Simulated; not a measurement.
## Worked sum: energy of configuration A over configuration B

Subject: the energy of configuration A over configuration B. The value is E(A) − E(B).

A: a slab of Al2O3 (corundum, R-3c) cut along (0001), 103 atoms, hexagonal cell of 9.56 Å (79.1 Å²), symmetry P1 within 0.02 Å, 11.7 Å thick under 16 Å of vacuum, in-plane vectors held at the crystal's; planes from bottom to top: H7 | H5O12 | Al8 | O12 | Al4 × 2 | O12 | Al8 | H4O11 | H7O | WHF5 | F, its two faces unlike (dipole correction applied); added, foreign or displaced atoms, above the top plane and below the bottom plane and within the planes: WOF5 bound through O to 1 Al at 2.02 Å; 15 times H bound to 1 O at 0.97 Å; seven times H bound to 1 O at 0.98 Å; H bound to 1 O at 0.96 Å; HF with no covalent bond to the solid, its F 4.02 Å from an Al (O and H of the surface lie nearer); spin state with PBE: run without spin.

B: a slab of Al2O3 (corundum, R-3c) cut along (0001), 103 atoms, hexagonal cell of 9.56 Å (79.1 Å²), symmetry P1 within 0.02 Å, 12.3 Å thick under 16 Å of vacuum, in-plane vectors held at the crystal's; planes from bottom to top: H6 | H6O12 | Al8 | O12 | Al4 × 2 | O12 | Al8 | H5O12 | H7 | F3 | W | F3; added, foreign or displaced atoms, above the top plane and below the bottom plane and within the planes: three times H bound to 1 O at 0.96 Å; 16 times H bound to 1 O at 0.97 Å; five times H bound to 1 O at 0.98 Å; WF6 with no covalent bond to the solid, its W 3.82 Å from an O of the surface (its lower F atoms lie nearer); spin state with PBE: run without spin.

Setting: static, neutral cells (PAW) whose structures rest at the PBE+D3(BJ) level. The program runs with its default PAW set. Other levels take these structures. The lattices are those relaxed with PBE+D3(BJ), so at other levels the solids can be strained, which adds to the spread. Larger cells are relaxed from a start prepared with the learned potential CHGNet, on a coarser mesh till forces fall under 0.03 eV/Å, which some starts already meet. A dispersion term (D3(BJ), or D4 for r2SCAN) was computed beside these levels and is taken off wherever the name lacks it. The PAW files were made for PBE and serve at the other functionals too. Space groups of crystals are read within 0.01 Å. Spin-orbit coupling is left out. No Hubbard U is applied.

Total energies of the cells in eV, at zero smearing width. They compare only within one column; the weights balance every element.

```tsv
cell	atoms	weight	PBE	RPBE
A: Al2O3(0001) slab with 23 H + HF + WOF5	103	+1	-55847.29899	-56025.57595
B: Al2O3(0001) slab with 24 H + WF6	103	−1	-55847.12494	-56025.53355
```

PBE: (-55847.29899) − (-55847.12494) = -0.174 eV.

RPBE: (-56025.57595) − (-56025.53355) = -0.042 eV.
